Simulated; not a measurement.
## N on the 1x1 (110) surface of zinc-blende InP (cut with top plane In + P), one in a 2x1 cell, started at the site 'top In'

Host crystal: zinc-blende InP, with a band gap (PBE, scalar-relativistic without spin-orbit coupling).

Level of theory: PBE (plane waves to 420 eV, PAW).

Model: 21-atom slab, 8.9 Å thick at the start under the adsorbate (thin: gaps and levels are the slab's own), 3x4x1 mesh, Fermi-Dirac 0.01 eV, dipole correction, 8 atoms held, the rest relaxed; start symmetry kept, larger cells not searched; spin-polarised, ending with about 2.8 μB a cell, a value that depends on the mesh; orders that need a larger cell were not tried, no spin-orbit, no U, no dispersion correction. The slab shows no gap over 0.04 eV on its mesh. At the end it is bonded to In. In PBE this state lies 3.12 eV over the lowest of the starts that converged ('bridge In-P (span 5.2 Å)', where the adsorbate ended below the top plane of the host).

```yaml
adsorption energy against ½ N2(g): 4.77 eV
work_function_of_the_top_face: 5.63 eV
change_of_the_step_from_the_bottom_to_the_top_vacuum_level_against_the_clean_slab: 0.42 eV
energy_released_by_relaxation: 0.32 eV
height of the binding atom over the mean of the host atoms within 0.3 Å of the top one: 0.630 Å
nearest_host_atoms_of_the_binding_atom: In at 2.25 Å, P at 3.06 Å, P at 3.24 Å
largest_move_of_a_host_atom: 0.38 Å
note: in the relaxation the adsorbate left its starting site by 2.3 Å
cost: around 50 core-minutes (rough)
```

A negative adsorption energy means that the adsorbate is more stable on the surface than in its reference.
